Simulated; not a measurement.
Al on monolayer 1H MoS2, one in a 3x3 cell, energies for each (79.0 Å²). Energies are against an atom of fcc Al, without zero-point or thermal terms; each row is named by its start.

Host crystal: monolayer 1H MoS2, with a band gap (PBE, scalar-relativistic without spin-orbit coupling).

All values below come from PBE (plane waves to 420 eV, PAW).

Slab: 28 atoms; k 2x2x1, smearing 0.01 eV, dipole-corrected; 1 atoms held, the rest relaxed; each run with such symmetry as its start has; spin-polarised, no spin-orbit, no U, no dispersion correction.

A negative adsorption energy means that the adsorbate is more stable on the surface than in its reference. Starts that drift may end in the same place. Heights count from the host atoms within 0.3 Å of the top one. Moments of ungapped slabs depend on the mesh.

| starting site | E_ads (eV) | height (Å) | nearest host atom (Å) | bonded to | change of the vacuum step (eV) | lateral drift (Å) | moment (μB) |
|---|---|---|---|---|---|---|---|
| top S | ? | 2.40 | S 2.43 | S | -0.76 | 0.0 | 1.0 |
| over Mo at depth 1.6 Å | 1.92 | 1.76 | S 2.57 | 3 S | -0.60 | 0.0 | 0.0 |
| hollow S-S-S | 2.15 | 1.82 | S 2.60 | 3 S | -0.73 | 0.0 | 0.0 |
| bridge S-S (span 3.2 Å) | 1.92 | 1.76 | S 2.57 | 3 S | -0.60 | 0.9 | 0.0 |

Problem. Some entries are withheld; supply them.

Solution. 
- top S, E_ads (eV): 2.44
